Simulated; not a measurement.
The starting structures come from a database of crystals and need not be the phases stable at ambient conditions.

```yaml
crystal:
  lattice:
    - [3.90929, 0.00000, 0.00000]
    - [0.00000, 5.52212, 0.00000]
    - [0.00000, 0.00000, 3.90929]
  atoms:
    - { symbol: Zn, position: [0.00000, 0.23694, 0.50000] }
    - { symbol: Zn, position: [0.50000, 0.76306, 0.00000] }
    - { symbol: Se, position: [0.00000, 0.50000, 0.00000] }
    - { symbol: S, position: [0.50000, 0.00000, 0.50000] }
```

Space group of this cell: P-4m2. The cell is taken as given.

Computed with r2SCAN (plane waves, PAW).

The current runs along the normal of the first two printed vectors; no spin-orbit coupling. Scaled by the factor s: all lengths (ions clamped). Meshes 8×6×8 and 8×6 across the current in all rows.

| s | mean pressure (GPa) | slowest mid-gap decay constant κ (1/Å) |
|---|---|---|
| 0.98 | 5.0 | 0.154 |
| 1.00 | 0.0 | 0.143 |
| 1.02 | -3.7 | ? |

Question: Take the slope of the slowest mid-gap decay constant κ against ln s from the two given rows, extrapolate to s = 1.02, and say what the run there gives.

Answer: Slope = (0.154 − 0.143) / ln 0.98 = -0.544 1/Å. The line gives 0.143 + (-0.544) × ln 1.02 = 0.132 1/Å. The run gives 0.131 1/Å, which agrees with the line within the rounding of the table.
